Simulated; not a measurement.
Start of a relaxation of (GaP)1/(GaAs)3 wurtzite (10-10) superlattice on GaAs (GaP and GaAs held in this type, which need not be the stable form):

```xyz
16
Lattice="4.0503 0.0000 0.0000 0.0000 6.6741 0.0000 0.0000 0.0000 13.7752" Properties=species:S:1:pos:R:3 pbc="T T T"
Ga     0.0000     0.0000     0.0000
P      0.0000     2.5095     0.0000
Ga     2.0251     3.3371     1.0854
P      2.0251     5.8465     1.0854
Ga     2.0251     0.0000     3.3395
As     2.0251     2.5095     3.3395
Ga     0.0000     3.3371     4.5083
As     0.0000     5.8465     4.5083
Ga     0.0000     0.0000     6.8459
As     0.0000     2.5095     6.8459
Ga     2.0251     3.3371     8.0147
As     2.0251     5.8465     8.0147
Ga     2.0251     0.0000    10.3522
As     2.0251     2.5095    10.3522
Ga     0.0000     3.3371    11.5210
As     0.0000     5.8465    11.5210
```

These are PBE (plane waves to 420 eV, PAW) values and carry that method's errors. Scalar-relativistic, without spin–orbit coupling. Its k-point mesh 8×5×3, Fermi–Dirac width 0.01 eV.

Held fixed: cell quantities a, b, angles; free forces relaxed under 0.02 eV/Å.

Q: What does it relax into, and how much energy is released?

A: The energy falls by 0.070 eV, and the end has space group Pmn2_1, which the start had and the run cannot lower.

```xyz
16
Lattice="4.0503 0.0000 0.0000 0.0000 6.6741 0.0000 0.0000 0.0000 13.8080" Properties=species:S:1:pos:R:3 pbc="T T T"
Ga     0.0000     0.0687     0.0300
P      0.0000     2.5256     0.0162
Ga     2.0251     3.4058     1.0580
P      2.0251     5.8627     1.0718
Ga     2.0251    -0.0218     3.3285
As     2.0251     2.4928     3.3716
Ga     0.0000     3.3303     4.5409
As     0.0000     5.8298     4.5133
Ga     0.0000    -0.0047     6.8518
As     0.0000     2.4913     6.8773
Ga     2.0251     3.3324     8.0441
As     2.0251     5.8284     8.0186
Ga     2.0251    -0.0068    10.3550
As     2.0251     2.4927    10.3826
Ga     0.0000     3.3152    11.5674
As     0.0000     5.8299    11.5243
```
